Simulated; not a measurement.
The reference is CsSnI3 in the cubic perovskite structure (space group Pm-3m, No. 221; a = 6.271 Å).

(Cell as relaxed with PBE.)

Levels (PAW, earlier PAW set): PBE (420 eV, scalar-relativistic without spin-orbit coupling); PBEsol (420 eV, spin-orbit coupling left out).

Each level relaxes its own structure.

```json
[
 {"base": "volume per atom", "PBE": "49.33 Å³", "PBEsol": "46.08 Å³"},
 {"base": "lattice parameter a", "PBE": "6.271 Å", "PBEsol": "6.130 Å"},
 {"base": "band gap", "PBE": "0.45 eV", "PBEsol": "0.10 eV"}
]
```

The change: La takes the place of Cs on all its sites; the structure is relaxed again.

```json
[
 {"quantity": "lattice parameter a", "PBE": "6.097 Å", "PBEsol": "5.937 Å"},
 {"quantity": "largest site moment", "PBE": "1.10 μB", "PBEsol": "1.04 μB"},
 {"quantity": "band gap", "PBE": "zero", "PBEsol": "zero"}
]
```

PBE's lattice parameter a lies 0.160 Å above PBEsol's (2.7 %); PBE's largest site moment lies 0.06 μB above PBEsol's; the two agree on the band gap. Neither level is exact; PBEsol is the comparison here, not a measurement.

The magnetic state is the one reached from the starting moments; the real material's order can differ, and small cells can't hold many antiferromagnetic ones. Spin-orbit coupling, missing from the scalar runs, can matter with I. Stability against distortions was not tested. As relaxed here, LaSnI3 is a hypothetical phase, not in the database extracts checked. Many cubic perovskites are stable only at high temperature; tilts and polar distortions were not tested. A zero or small gap of CsSnI3 can be the functional's error rather than a property of the material.
